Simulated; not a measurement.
System: MgSe (F-43m, No. 216, 2 atoms in the cell; start mp-13031; a measured phase of this formula has another space group). Method: dielectric-dependent PBEsol hybrid (plane waves, PAW).

Numerical settings: plane-wave cutoff 460 eV, 8×8×8 k mesh, Fermi–Dirac smearing 0.01 eV, scalar-relativistic PAW data made under PBE.

Cell (relaxed with PBEsol):

```xyz
2
Lattice="0.0000 2.9685 2.9685 2.9685 0.0000 2.9685 2.9685 2.9685 0.0000" Properties=species:S:1:pos:R:3 pbc="T T T"
Mg     0.0000     0.0000     0.0000
Se     4.4528     4.4528     4.4528
```

### Question
Give the computed band gap.

### Answer

- band gap: 3.89 eV (on the SCF k mesh) (direct)

Note: cell and atoms aren't relaxed at this level (pressure -0.5 GPa).

Spin–orbit coupling is not included.

It cost roughly 2.3 core-minutes of CPU time.

A start named mp-… is a Materials Project structure, which need not be a measured phase.
